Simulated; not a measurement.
1T (CdI2-type) MgCl2, treated with G0W0@PBEsol (unnamed code hard PAW, contour deformation, complete-basis limit).

Run with largest k mesh 9×9×4 (not extrapolated in the mesh).

Cell (measured lattice):

Space group P-3m1 (No. 164); a = b = 3.641 Å, c = 5.927 Å, α = β = 90.00°, γ = 120.00°

```tsv
atom	site	symmetry	x	y	z
Cl	2d	3m.	0.3333	0.6667	0.2300
Mg	1a	-3m.	0.0000	0.0000	0.0000
```

Q: Give the computed band gap.

A: 
- band gap: 8.22 eV (direct)

Note: cell and atoms aren't relaxed at this level; the gap holds a correction of +0.29 eV to the complete basis.

Computed values are for the static lattice.
